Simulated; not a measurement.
Output of an unnamed-code run (abridged):

```
WARN dft: RAYON_NUM_THREADS=1 ignored (pool sized by the plan → 1); use --threads N
Pseudopotentials: kind: paw
Pseudopotential: Ag, paw, valence charge 19
Pseudopotential: Cl, paw, valence charge 7
Crystal: 2 atoms, lattice volume = 42.101 Å³
Basis set: ecut = 420 eV, 869 PW (Γ), exchange–correlation on 54×54×54 points (8 copies of the dense FFT grid, shifted against one another)
Bands: 17, of which v1, the nominal top of the filled ones, is band 13 counted from 1 (12 counted from 0)
Symmetry: 8 space group operations
Space group: I4mm (ITA 107), of the structure as read, at distance tolerance 3.5e-5 Å
k-points: 59 of 512 (time reversal used)
Initial density: superposition of atomic densities (neutral atoms: chi_scale 0, normalization atom), corrected by the library's trained network
Initial wavefunctions: pseudopotential atomic-orbital guess
Eigensolver: davidson
Functional: x = pbe(κ = 0.804, μ = 0.2195149727645171), c = pbe(β = 0.06672455060314922)
SCF iter   1: F=—  HF=-8670.882151 eV  |F-HF|=—  |Δ(HF+E_count)|=         —  Δρ=6.33e-4  dr2=1.07e-4  ethr=1.77e-3  ⟨swp⟩=5.4  Hψ=4895  notcnv=0
all-band conjugate gradients solve this SCF's bands
preconditioner: auto → none
SCF iter   2: F=—  HF=-8670.882852 eV  |F-HF|=—  |Δ(HF+E_count)|=   7.01e-4  Δρ=2.46e-4  dr2=1.55e-5  ethr=4.11e-7  ⟨swp⟩=2.9  Hψ=2573  notcnv=0
SCF iter   3: F=—  HF=-8670.882858 eV  |F-HF|=—  |Δ(HF+E_count)|=   6.45e-6  Δρ=1.34e-4  dr2=2.96e-6  ethr=5.95e-8  ⟨swp⟩=2.0  Hψ=1477  notcnv=0
SCF iter   4: F=—  HF=-8670.882864 eV  |F-HF|=—  |Δ(HF+E_count)|=   5.91e-6  Δρ=5.37e-5  dr2=5.30e-7  ethr=1.14e-8  ⟨swp⟩=2.1  Hψ=1457  notcnv=0
iter 5 did not close the SCF: its close was put off for the readings that it lacked (scf_convergence_deferred on its scf_iter line)
SCF iter   5: F=-8670.882865 eV  HF=-8670.882865 eV  |F-HF|=7.23e-8  |Δ(HF+E_count)|=   1.34e-6  Δρ=1.16e-5  dr2=2.44e-8  ethr=2.04e-9  ⟨swp⟩=2.0  Hψ=1534  notcnv=0
SCF iter   6: F=-8670.882865 eV  HF=-8670.882865 eV  |F-HF|=5.15e-9  |Δ(HF+E_count)|=   7.93e-8  Δρ=3.21e-6  dr2=2.25e-9  ethr=9.38e-11  ⟨swp⟩=2.0  Hψ=3400  notcnv=0
SCF 1 converged in 6 iterations: F = -8670.882865 eV  dr2 = 2.25e-9
SCF converged after 6 iterations
Free energy (F): -8670.882865 eV
Harris-Foulkes:  -8670.882865 eV  (|F-HF|=5.15e-9)
Internal energy: -8670.882865 eV  (E = F + TS)
E sigma→0 (E₀):  -8670.882865 eV
Fermi energy:    8.803800 eV
--- Per-component energies (eV) ---
  E_band       = -354.032786
  E_kinetic    = 689.651358
  E_local      = -3191.096155  (includes V_loc(G=0)·N_el)
  E_nonlocal   = 112.605863
  E_hartree    = 1401.527376
  E_xc         = -290.224163
  E_vxc        = -354.510451  (∫ρ·V_xc dr)
  E_paw        = -4564.814246  (= ΣΔE_a)
  E_vpaw       = -413.736377  (= ΣTr[D̂ρ^β])
  E_aug_tail   = 0.000408  (compensation charges beyond the density's cutoff)
  E_ewald      = -2828.533307
  E_smearing   = -0.000000  (= −TS)
  E_closure    = 0.000000  (closes the sum)
  Σ components = -8670.882865   (vs F -8670.882865, Δ=0.00e0)
--- Forces (eV/Å), atoms counted from 1 ---
  atom   1  Ag     0.00000000     0.00000000    -0.06436586
  atom   2  Cl     0.00000000     0.00000000     0.06438167
  max |Σ_I F_I| component: 1.58e-5 eV/Å
--- Stress (GPa, compression-positive) ---
        2.289524       0.000000       0.000000
        0.000000       2.289524       0.000000
        0.000000       0.000000       2.416168
  P = ⅓ Tr σ = 2.3317 GPa (23.317 kbar)
  The stress holds the Pulay correction. Without it, at fixed plane waves, as pw.x and ABINIT print it: P = 2.2937 GPa
--- Band table (eV; the first three rows and the last of 59) ---
  k-point 0: bands = ["-81.4153", "-44.9522", "-44.9517", "-44.9517", "-6.9104", "5.7145", "5.7678", "5.7678", "5.8310", "5.8725", "6.0168", "6.0168", "6.1096", "9.2352", "19.0030", "19.0030", "19.0032"]
  k-point 1: bands = ["-81.4153", "-44.9525", "-44.9519", "-44.9517", "-6.8479", "5.0490", "5.1629", "5.2063", "5.8849", "5.8851", "6.1203", "6.7350", "6.7548", "9.9544", "17.7196", "18.7104", "18.7168"]
  k-point 2: bands = ["-81.4152", "-44.9534", "-44.9522", "-44.9519", "-6.6908", "4.0543", "4.5827", "4.5829", "6.0148", "6.0149", "6.2778", "7.5066", "7.5145", "11.2785", "16.1045", "17.4382", "17.4457"]
  k-point 58: bands = ["-81.4152", "-44.9551", "-44.9529", "-44.9529", "-6.4377", "3.9075", "5.2023", "5.2023", "5.4948", "6.0672", "6.3308", "6.3308", "6.4237", "10.6842", "16.2700", "17.0133", "19.9156"]
```

The structure:

```
CELL_PARAMETERS angstrom
      0.00000     2.76112     2.76112
      2.76112     0.00000     2.76112
      2.76112     2.76112     0.00000
ATOMIC_POSITIONS crystal
  Ag 0.00905 0.00905 0.99095
  Cl 0.50000 0.50000 0.50000
```

Reconstruct the input of this run.

Other spellings and defaults could give the same log, and not every line can be read from it. The input that was run (DFT, PBE, plane waves, default PAW files):

Unnamed-code input:
```yaml
# AgCl
crystal:
  lattice:
    - [0.000000, 2.761125, 2.761125]
    - [2.761125, 0.000000, 2.761125]
    - [2.761125, 2.761125, 0.000000]
  atoms:
    - { symbol: Ag, position: [0.009054, 0.009054, -0.009054] }
    - { symbol: Cl, position: [0.500000, 0.500000, 0.500000] }
basis:
  ecutwfc: 420.0
kpoints:
  mp_grid: { grid: [8, 8, 8] }
hamiltonian:
  xc: pbe
  pseudopotentials: { kind: paw }
scf:
  occupations: { method: fermi_dirac, width: 0.02 }
output:
  forces: true
  eigenvalues: true
  stress: true
```

The starting cell has typed, rounded lattice constants, without a prior relaxation at this level. Its lattice was rescaled by up to half a per cent. One atom was moved a little off its site on purpose. The unnamed code's pressure includes its estimate of the finite-basis (Pulay) stress.

The unnamed code is a program for electronic structure.
